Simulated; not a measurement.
**SiH3 on the (0001) surface of wurtzite GaN (2x2 with 3 H on 4 top atoms; a constructed slab, bottom: 3 H on 4 bottom sites), one in a cell of 36 Å², started at the site 'top H'**

Host crystal: wurtzite GaN, with a band gap (PBE, scalar-relativistic without spin-orbit coupling).

These are r2SCAN, at the PBE geometry and the start's symmetry (plane waves to 500 eV, PAW) values and carry that method's errors.

Slab: 50 atoms, 13.9 Å thick at the start with caps and adatoms under the adsorbate (thin: gaps and levels are the slab's own); k 4x4x1, smearing 0.01 eV, dipole-corrected; single point; no symmetry held, on the structure that PBE left; spin-polarised, ending with about 1.0 μB a cell; orders that need a larger cell were not tried, no spin-orbit, no U, no dispersion correction. The program's check for a lower electronic state was not made. At the end no host atom lies within bonding distance. In D3-corrected PBE it is, or lies within 0.03 eV of, the lowest of the starts that converged.

```json
{
 "energy of the end state, in which the adsorbate took H from the surface, giving H4Si, against SiH4(g) − ½ H2(g) at the same level": "0.87 eV",
 "gap_of_the_slab_on_its_k_mesh": "0.19 eV",
 "highest_filled_level_below_the_top_vacuum_level": "3.72 eV",
 "change_of_the_step_from_the_bottom_to_the_top_vacuum_level_against_the_clean_slab": "-1.26 eV",
 "height of the binding atom over the mean of the host atoms within 0.3 Å of the top one": "1.471 Å",
 "magnetic_moment_of_the_cell": "1.00 μB",
 "caution": "the clean host was not checked against rearrangement in a larger or rattled cell"
}
```

A negative adsorption energy means that the adsorbate is more stable on the surface than in its reference.
